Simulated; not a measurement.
A 48-atom cell of Te on the Se site in monolayer 1H WSe2, charge 0, off equilibrium (a step of a relaxation). Method: PBE, PAW (plane waves to 420 eV). 3×3×1 Γ-centred k-points, no spin polarisation. The relaxation began from host sites, with small random moves.

```
48
Lattice="13.281 0.000 0.000 -6.640 11.502 0.000 0.000 0.000 20.000" Properties=species:S:1:pos:R:3 pbc="T T T"
W     -0.054     1.937     9.971
Te     1.640     0.954    11.876
Se     1.635     0.964     8.330
W     -1.666     4.792     9.994
Se    -0.032     3.825    11.683
Se    -0.002     3.841     8.314
W     -3.318     7.676    10.004
Se    -1.664     6.711    11.677
Se    -1.660     6.716     8.319
W     -4.983    10.497     9.976
Se    -3.310     9.593    11.704
Se    -3.322     9.585     8.323
W      3.344     1.919     9.972
Se     4.975     0.931    11.682
Se     4.985     0.945     8.316
W      1.647     4.788    10.005
Se     3.296     3.824    11.685
Se     3.313     3.836     8.319
W      0.002     7.664    10.002
Se     1.657     6.706    11.677
Se     1.662     6.702     8.323
W     -1.659    10.533     9.999
Se     0.001     9.582    11.681
Se     0.004     9.580     8.325
W      6.635     1.913    10.004
Se     8.297     0.961    11.682
Se     8.302     0.960     8.319
W      4.972     4.785    10.005
Se     6.634     3.836    11.677
Se     6.634     3.833     8.320
W      3.318     7.668     9.999
Se     4.981     6.713    11.674
Se     4.980     6.705     8.324
W      1.659    10.547    10.002
Se     3.319     9.586    11.675
Se     3.315     9.585     8.320
W      9.959     1.916    10.002
Se    11.600     0.958    11.703
Se    11.617     0.955     8.324
W      8.295     4.790     9.997
Se     9.956     3.836    11.672
Se     9.956     3.834     8.320
W      6.641     7.665     9.992
Se     8.301     6.710    11.672
Se     8.306     6.707     8.321
W      4.973    10.544     9.998
Se     6.638     9.581    11.660
Se     6.631     9.581     8.316
```

Question: Which atoms (counted from 1) feel the largest forces, and how much energy is released by the end of this relaxation?

Answer: 
| atom | Fx | Fy | Fz | size (eV/Å) |
|---|---|---|---|---|
| W1 | 0.28 | -0.14 | 0.69 | 0.76 |
| W10 | 0.04 | 0.40 | 0.45 | 0.60 |
| W13 | -0.18 | 0.04 | 0.49 | 0.52 |
| Se39 | -0.27 | -0.07 | -0.28 | 0.40 |
| Se11 | -0.07 | -0.21 | -0.33 | 0.40 |
| Se38 | -0.02 | -0.02 | -0.33 | 0.33 |
Relaxation lowers the energy by 0.080 eV.
